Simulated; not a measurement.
Consider WC (space group P-6m2, No. 187; a = 2.922 Å, c = 2.846 Å; relaxed with 0.1 eV smearing). Axes: x lies along a and z along c of the hexagonal cell.

(Cell as relaxed with PBE.)

Levels (PAW): PBE (420 eV, without spin-orbit coupling); r2SCAN (500 eV, no spin-orbit coupling).

Each level relaxes its own structure.

```json
[
 {"base": "volume per atom", "PBE": "10.53 Å³", "r2SCAN": "10.42 Å³"},
 {"base": "lattice parameter a", "PBE": "2.922 Å", "r2SCAN": "2.913 Å"},
 {"base": "band gap", "PBE": "zero", "r2SCAN": "zero"}
]
```

One thing is altered: the cell is stretched by 5.48 % along x with no lateral relaxation; the atoms relax in the strained cell.

```csv
quantity,PBE,r2SCAN
energy relative to the base (free energy F),+61 meV/atom,(withheld)
"stress (xx, yy, zz, yz, xz, xy; compression positive)","(-31.5, -11.0, -8.1, 0.0, 0.0, 0.0) GPa",(withheld)
shortest interatomic distance,2.217 Å,(withheld)
```

Question: Given the PBE results, estimate those of r2SCAN.

Answer: 
- energy relative to the base (free energy F), r2SCAN: +63 meV/atom
- stress (xx, yy, zz, yz, xz, xy; compression positive), r2SCAN: (-33.3, -11.6, -8.3, 0.0, 0.0, 0.0) GPa
- shortest interatomic distance, r2SCAN: 2.208 Å

PBE's energy relative to the base lies 2.7 meV/atom below r2SCAN's; PBE's shortest interatomic distance lies 0.009 Å above r2SCAN's (0.4 %). Neither level is exact; r2SCAN is the comparison here, not a measurement.

Whether these cells are dynamically stable was not tested. All final runs are without spin polarisation.
